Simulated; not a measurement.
Amorphous hafnia (Hf18O36)

The cell was made by melting and quenching with the CHGNet potential and then relaxed with DFT. O atoms were pushed apart under 1.9 Å during the dynamics, to hinder bonds among them. The hot cell started wider than the set density and was brought back towards it in steps. It is the lowest in DFT energy of 2 quenches. It is a model cell: composition and starting density were chosen by hand, and all elements were melted together. No dispersion term was used. It was annealed in between by ab initio MD, 161 steps of 2.0 fs from 1815 K.

Methods: PBE, scalar-relativistic without spin-orbit coupling; r2SCAN, scalar-relativistic without spin-orbit coupling; HSE06, scalar-relativistic without spin-orbit coupling. Geometry, pressure, stress and energy are those of the PBE run. Its sampling: a 2×2×2 Γ-centred mesh; Fermi-Dirac width 0.02 eV; no spin polarisation. Other functionals are single points at the zone centre (r2SCAN at 500 eV; exact exchange cut at the cell's faces), free to take moments where seeds were set. At PBE the levels at the filled edge of the gap are localised (band-tail or defect states).

The number of atoms in the cell is 54 and the density (volume relaxed, without dispersion) is 9.17 g/cm^3. The volume per atom is 12.70 Å³. The pressure on a 2×2×2 Γ-centred mesh is -0.01 GPa, the largest force and stress component on that mesh (the relaxation ran on the zone centre alone) comes out as 0.20 eV/Å and 2.2 GPa and the energy relative to HfO2 (P2_1/c) (lowest mix at this level among the phases computed, not always the ambient ones) is 0.207 eV/atom. The level gap on a 2×2×2 Γ-centred mesh (PBE) is 3.75 eV. The level gap at the zone centre (PBE) is 3.79 eV. The level gap at the zone centre (r2SCAN) is 4.23 eV and the level gap at the zone centre (HSE06) comes out as 5.31 eV.

Cut-offs for bonds: Hf-Hf 3.34 Å, Hf-O 2.74 Å, O-O 1.58 Å. Two cations that share two anions don't count as bonded, nor two that share one unless they lie closer than Hf-Hf 3.25 Å.

```yaml
Mean coordination of Hf by anions: 6.44 (10 with 6, 8 with 7)
Mean coordination of O: 3.22 (2 with 2, 24 with 3, 10 with 4)
Mean Hf-O bond: 2.158 Å (spread 0.135 Å, 116 counted)
Bond angle at Hf: mean 102.2°, spread 29.4°
```

Its density started from a set value of 8.64 g/cm³. The quench (nominally 480 K/ps over its main leg) was far faster than any real one, so the model tends to hold more defects than a real film. One small periodic cell is one sample of the glass; other quenches scatter about these values. The volume was free in the relaxation, at fixed shape. Stress components on the final sampling reach 2.2 GPa. On a 2×2×2 Γ-centred mesh force components of up to 0.20 eV/Å stay, since the relaxation ran on the zone centre alone.
